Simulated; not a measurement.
**Response to strain in PtSe2**

Consider PtSe$_{2}$ in the CdI2 type structure (space group P-3m1, No. 164; a = 3.739 Å, c = 4.635 Å; layered; relaxed with 0.1 eV smearing).

Strains are applied to the cell and any free atomic positions relax.

Method: PBEsol-D3(BJ), no SOC.

Notes on the quantities. energy relative to the base: free energy F.

```tsv
isotropic strain (%)	energy relative to the base (meV/atom)
-2.5	36.9
-1.5	12.7
-1	5.5
-0.5	1.4
0	0.0
0.5	?
1	5.1
1.5	11.1
2.5	29.6
```

Q: Fit ΔE = Aε² + Bε³ (ε in %) to the rows shown and predict the withheld row.

A: Least squares on the printed values gives A = 5.32 and B = -0.23 meV/atom (largest residual 0.1 meV/atom); this predicts 1.3 meV/atom, and the run gives 1.3 meV/atom, in agreement.

Whether these cells are dynamically stable was not tested. The final runs are not spin-polarised.
